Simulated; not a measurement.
Base system: SiC (space group P6_3mc, No. 186; a = 3.058 Å, c = 10.012 Å).

Method: LDA, PAW, cutoff 420 eV, no SOC.

Base values:

```
Property                Value
-------------------  --------
Pressure             0.0 kbar
Smallest direct gap   3.31 eV
```

Now apply this change: the cell is scaled by 1.0225 in all directions; the atoms relax in the strained cell.

**Question.** Predict the new pressure, smallest direct gap and the mean deformation potential of the fundamental (indirect, Γ to M) gap, ΔEg/Δln V.

**Answer.** The pressure (mean of the normal stresses, compression positive) goes from zero to -134.8 kbar; the smallest direct gap decreases by 0.04 eV, from 3.31 eV to 3.27 eV; the fundamental (indirect, Γ to M) gap goes from 2.18 eV to 2.16 eV, and its mean deformation potential ΔEg/Δln V amounts to -0.3 eV.

Gaps are read on the SCF mesh and a high-symmetry path. No phonon test of stability was made.
